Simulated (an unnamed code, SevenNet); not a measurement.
Volume per atom of L1₀ (CuAu-type) CoPt at several levels of theory

No measured value is used here.

```json
[
 {"level (code)": "SevenNet-l3i5", "value (Å³/atom)": "13.57"},
 {"level (code)": "LDA (unnamed code)", "value (Å³/atom)": "12.59"},
 {"level (code)": "PBE (unnamed code)", "value (Å³/atom)": "13.52"},
 {"level (code)": "PBEsol (unnamed code)", "value (Å³/atom)": "12.95"},
 {"level (code)": "PBE-D3(BJ) (unnamed code)", "value (Å³/atom)": "13.11"},
 {"level (code)": "PBE-D4 (unnamed code)", "value (Å³/atom)": "(withheld)"},
 {"level (code)": "r²SCAN (unnamed code)", "value (Å³/atom)": "(withheld)"},
 {"level (code)": "r²SCAN-D4 (unnamed code)", "value (Å³/atom)": "13.25"}
]
```

### Question
Fill in the missing entries.

### Answer

- PBE-D4 (unnamed code), value (Å³/atom): 13.17
- r²SCAN (unnamed code), value (Å³/atom): 13.36

Spin-polarised runs: LDA (parallel moments), PBE (parallel moments), PBEsol (parallel moments), PBE-D3(BJ) (parallel moments), PBE-D4 (parallel moments), r²SCAN (parallel moments), r²SCAN-D4 (parallel moments). Density-functional levels without +SOC have no spin–orbit coupling. PBE-D3(BJ): a distance lies near a switch of the dispersion term, which can move the cell. Cutoffs differ between the levels. The unnamed code's density-functional and Hartree–Fock values are scalar-relativistic unless marked +SOC, with PAW data made under PBE.

Machine-learned potentials (SevenNet-l3i5) are trained on DFT data: a solid inside that data is no test of them.
